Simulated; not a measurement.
Band offsets of CdS less ZnS at a (11-20) junction, both in the wurtzite type (ZnS held in this type, which need not be the stable form) on the lattice of ZnS, plain interfaces, from a 7/7 superlattice relaxed at PBE. Every level ran on that geometry; hybrids on coarser meshes.

Methods: PBE (plane waves to 420 eV, PAW); HSE06 (plane waves to 420 eV, PAW). Geometries and values that name no level are of the first. Spin–orbit coupling is left out; PBE gaps are too small against experiment. Its k-point mesh 4×4×1, Fermi–Dirac width 0.01 eV. HSE06 ran on meshes of its own (3×3×5, 3×3×1); its edges and gaps are taken over the mesh and over extra points off it, mostly where PBE has its edges.

```tsv
level	valence offset (eV)	conduction offset (eV)	alignment
PBE	+0.03	-0.95	–
HSE06 edges, PBE line-up	…	…	…
HSE06	…	…	–
```

### Question
What belongs in the gaps?

### Answer

- HSE06 edges, PBE line-up, valence offset (eV): +0.11
- HSE06 edges, PBE line-up, conduction offset (eV): -1.07
- HSE06 edges, PBE line-up, alignment: type I
- HSE06, valence offset (eV): +0.07
- HSE06, conduction offset (eV): -1.12

Against the last row, PBE's valence offset differs by -0.04 eV and its conduction offset by +0.17 eV (PBE less that row).
